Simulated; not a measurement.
Band-edge transport in semiconductors and insulators: BaZrO3 (Pm-3m) under several functionals (unnamed code without spin-orbit coupling). The PBE cell:

Space group Pm-3m (No. 221); a = 4.227 Å, b = 4.227 Å, c = 4.227 Å, α = 90.00°, β = 90.00°, γ = 90.00°

```
atom  site  symmetry       x       y       z
----  ----  --------  ------  ------  ------
Ba      1a      m-3m  0.0000  0.0000  0.0000
Zr      1b      m-3m  0.5000  0.5000  0.5000
O       3c    4/mm.m  0.0000  0.5000  0.5000
```

| Functional | cell relaxed with | volume (Å³/atom) | band gap | electron conductivity mass | hole conductivity mass | Seebeck coefficient, n-type 1e19 cm⁻³ |
|---|---|---|---|---|---|---|
| PBE | PBE | 15.11 | 3.18 eV | 0.56 mₑ | 2.1 mₑ | -353 μV/K |
| PBEsol | PBEsol | 14.61 | 3.17 eV | 0.53 mₑ | 1.99 mₑ | -346 μV/K |

For the band gap, PBE gives 3.18 eV and PBEsol 3.17 eV: the two agree within 2 %.

The PBE and PBEsol rows stand on cells whose volumes differ by 3.4 %, so the difference holds the effect of the cell as well as that of the functional.

Masses are for dilute carriers at 300 K, harmonic means over directions unless an axis is named. Seebeck coefficients are for the stated density at 300 K, with one relaxation time for all states and whether or not that doping can be reached. Spin-orbit coupling is left out.
